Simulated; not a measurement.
**Response to strain in Bi**

The reference is Bi (space group Imma, No. 74, within 0.01 Å; reached by relaxing a C2/m cell from a computed database, its experimental status unchecked; 0.1 eV smearing).

```yaml
crystal:
  lattice:
    - [3.53707, -3.13097, -0.03009]
    - [3.53707, 3.13097, -0.03009]
    - [-1.52926, 0.00000, 2.93803]
  atoms:
    - { symbol: Bi, position: [0.25003, 0.25003, 0.37671] }
    - { symbol: Bi, position: [0.74997, 0.74997, 0.62329] }
```

Cartesian axes are those of the cell as printed.

Strains are applied to the cell and any free atomic positions relax.

The values are results of PBEsol (plane waves to 420 eV, PAW, no spin-orbit coupling), not measurements.

Notes on the quantities. pressure: mean of the normal stresses, compression positive; energy relative to the base: free energy F.

```tsv
change	pressure	energy relative to the base	volume per atom
base	0.0 GPa	0 meV/atom	32.39 Å³
uniaxial strain ε_xx = +5.51 %	-2.6 GPa	+18 meV/atom	34.18 Å³
tensor shear ε_xz = −3.36 %	0.1 GPa	[?]	32.36 Å³
tensor shear ε_yz = −1.60 %	0.0 GPa	[?]	32.38 Å³
```

### Question
What belongs in the blanks?

### Answer

- tensor shear ε_xz = −3.36 %, energy relative to the base: +7.8 meV/atom
- tensor shear ε_yz = −1.60 %, energy relative to the base: +0.4 meV/atom

Whether these cells are dynamically stable was not tested. This is not the structure that Bi has at room temperature and ambient pressure.

The program is a quantum-chemistry and plane-wave code.
